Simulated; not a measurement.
Take GaSb in the zinc blende structure (space group F-43m, No. 216) as the base.

```
CELL_PARAMETERS angstrom
      0.00000     3.10675     3.10675
      3.10675     0.00000     3.10675
      3.10675     3.10675     0.00000
ATOMIC_POSITIONS crystal
  Sb 0.75000 0.75000 0.75000
  Ga 0.00000 0.00000 0.00000
```

All numbers come from plane-wave PAW DFT at the PBE level (unnamed code 420 eV), no spin-orbit coupling.

Before the change:

```
Property           Result
---------------  --------
Volume per atom  29.99 Å³
```

Now apply this change: full substitution Ga → Zn, then cell and atoms are relaxed.

Tabulated Pauling electronegativity and covalent radius: Ga 1.81, 1.22 Å; Zn 1.65, 1.22 Å.

Question: What happens to the volume per atom?

Answer: The volume per atom falls by 1.34 Å³, from 29.99 Å³ to 28.65 Å³.

Whether these cells are dynamically stable was not tested. As relaxed here, ZnSb is a hypothetical phase, not in the database extracts checked. All final runs are without spin polarisation. An odd electron count without spin: ZnSb.
